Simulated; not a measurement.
Take InP in the zinc blende structure (space group F-43m, No. 216) as the base.

```
CELL_PARAMETERS angstrom
      0.00000     2.95351     2.95351
      2.95351     0.00000     2.95351
      2.95351     2.95351     0.00000
ATOMIC_POSITIONS crystal
  P  0.75000 0.75000 0.75000
  In 0.00000 0.00000 0.00000
```

Cartesian axes are those of the cell as printed.

Calculations: r2SCAN (PAW; 500 eV plane waves; no spin-orbit coupling).

One change was made to it. Results:

The pressure goes from zero to -1.35 GPa; the valley order (the lowest conduction-band minima on the path, energy above the VBM, named in the base's zone) changes from Γ 1.03 eV; L along ⟨111⟩ 1.80 eV; X along ⟨100⟩ 2.04 eV to Γ 0.91 eV; L along ⟨111⟩ 1.74 eV; X along ⟨100⟩ 2.08 eV; the energy rises by 2.3 meV/atom.

Problem. Which change produced these results?
A. uniaxial strain ε_yy = +4.13 %
B. biaxial strain −2.22 %, plane normal [001]
C. isotropic strain +0.69 %

Solution. C, isotropic strain +0.69 %. For comparison, the valley order in the other runs: biaxial strain −2.22 %, plane normal [001] gives Γ 1.06 eV; L along [111] 1.74 eV; X along [010] 1.85 eV; X along [001] 2.12 eV; uniaxial strain ε_yy = +4.13 % gives Γ 0.72 eV; L along [1-1-1] 1.60 eV; X along [001] 1.97 eV; X along [010] 2.19 eV.

In the biaxial run the cell's height was relaxed; in the uniaxial run the other cell strains were held at zero. No symmetry-breaking start was tried, so stability is untested. Competing phases were not computed.
